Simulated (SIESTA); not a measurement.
SIESTA run on SrMnPF (P4/nmm, 8 atoms in the cell): self-consistent single point.

Method: GGA PBEsol+U, numerical atomic orbitals DZP, PseudoDojo PBEsol standard norm-conserving potentials (rewritten from UPF to PSML) in SIESTA.

```xyz
8
Lattice="4.2125 0.0000 0.0000 0.0000 4.2125 0.0000 0.0000 0.0000 9.1990" Properties=species:S:1:pos:R:3 pbc="T T T"
Sr     0.0000     2.1063     7.7962
Sr     2.1063     0.0000     1.4028
Mn     2.1063     2.1063     4.5995
Mn     0.0000     0.0000     4.5995
P      0.0000     2.1063     3.0777
P      2.1063     0.0000     6.1213
F      2.1063     2.1063     0.0000
F      0.0000     0.0000     0.0000
```
Moments meant for the start (each program seeds them in its own way; μB, in the order of the atoms Sr Sr Mn Mn P P F F): 0.0 0.0 4.0 4.0 0.0 0.0 0.0 0.0.

Reference input (self-consistent single point, DFT, GGA PBEsol+U, numerical atomic orbitals DZP, PseudoDojo PBEsol standard norm-conserving potentials (rewritten from UPF to PSML)): XC.functional = GGA; XC.authors = PBEsol; potentials = PseudoDojo PBEsol standard; PAO.BasisSize = DZP; PAO.EnergyShift = 0.01 Ry; MeshCutoff = 400 Ry; kgrid.MonkhorstPack = 5 5 3; OccupationFunction = FD; ElectronicTemperature = 1160.45 K; Spin = polarized; DM.InitSpin = [1 +0.00, 2 +0.00, 3 +4.00, 4 +4.00, 5 +0.00, 6 +0.00, 7 +0.00, 8 +0.00]; DFTU.ProjectorGenerationMethod = 2. This run's input differs from it in these lines:

```diff
@@ -59,3 +59,3 @@
   n=3 2
-  3.90 0.00
+  1.00 0.00
   0.00 0.00
```

Output (repeated stretches shortened):

```
        iscf     Eharris(eV)        E_KS(eV)     FreeEng(eV)     dDmax    Ef(eV) dHmax(eV)
   scf:    1    -9425.349776    -9470.291545    -9470.490163  0.695846 -2.215876 26.602008
     spin moment: {S} , |S| = {        0.0        0.0    8.29978 }     8.29978
   scf:    2    -9504.632850    -9491.295655    -9491.369766  0.162716 -3.431459 10.168134
     spin moment: {S} , |S| = {        0.0        0.0    9.15392 }     9.15392
   scf:    3    -9496.575234    -9494.887346    -9494.985629  0.096113 -4.053595  2.287887
     spin moment: {S} , |S| = {        0.0        0.0    8.94725 }     8.94725
   [... lines left out ...]
     spin moment: {S} , |S| = {        0.0        0.0    9.16600 }     9.16600
hubbard_term: recalculating local occupations   20
hubbard_term: maximum change in local occup.    0.000381
   scf:   26    -9495.777700    -9495.777707    -9495.849137  0.000022 -3.950154  0.000165
     spin moment: {S} , |S| = {        0.0        0.0    9.16596 }     9.16596
hubbard_term: recalculating local occupations   21
hubbard_term: maximum change in local occup.    0.000387
   scf:   27    -9495.777702    -9495.777705    -9495.849138  0.000010 -3.950171  0.000122
     spin moment: {S} , |S| = {        0.0        0.0    9.16594 }     9.16594
SCF Convergence by DM+H criterion
max |DM_out - DM_in|         :     0.0000097094
max |H_out - H_in|      (eV) :     0.0001216243
DFT+U population converged by dTol_pop criteria:
max |pop(DFT+U)_i - pop(DFT+U)_j|:     0.0003865910
SCF cycle converged after 27 iterations

Using DM_out to compute the final energy and forces
hubbard_term: recalculating local occupations   22
hubbard_term: maximum change in local occup.    0.000387
hubbard_term: recalculating Hamiltonian and forces

siesta: E_KS(eV) =            -9495.7776

siesta: E_KS - E_eggbox =     -9495.7776

siesta: Atomic forces (eV/Ang):
     1   -0.000000   -0.000000   -0.278279
     2   -0.000000   -0.000000    0.278279
     3    0.000000   -0.000000   -0.000000
     4    0.000000    0.000000    0.000000
     5   -0.000000   -0.000000    0.745469
   [... lines left out ...]
siesta: FreeEng =     -9495.849014
siesta: Cell volume =        163.239207 Ang**3
siesta:         -61.93963693        -48.69602233  kBar
   [... lines left out ...]
     1     0.790109    9.209891    0.014718  Sr
     2     0.790109    9.209891    0.014718  Sr
     3     0.289970   14.710030    4.555077  Mn
     4     0.289970   14.710030    4.555077  Mn
     5    -0.589192    5.589192    0.009869  P
     6    -0.589192    5.589192    0.009869  P
     7    -0.490887    7.490887    0.003304  F
     8    -0.490887    7.490887    0.003304  F
 Total    -0.000000                9.165937
```

The run converged in 27 iterations. Against the reference run the free energy falls by 263 meV/atom, the pressure goes from -3.51 to -6.19 GPa, the largest force goes from 0.237 to 0.745 eV/Å and the size of the net moment goes from 1.22 to 1.15 μB/atom.

The starting cell comes from a database of computed structures (which also holds hypothetical and non-ambient phases and stackings), without a prior relaxation at this level. Its lattice was rescaled by a random factor within 2.5 % of one. The magnetic order is ferromagnetic, as set at the start. Layered manganese pnictides of this type usually order antiferromagnetically, so this is probably not the ground state; other orders were not searched systematically. Total energies at different U belong to different functionals, so their difference says nothing about stability. With U or open f shells several self-consistent states can exist. Values carry the incompleteness of an atom-centred basis. With a pressure of about -6 GPa the cell is away from its equilibrium volume at this level.

Cost on one core of a shared machine: roughly 3 min.
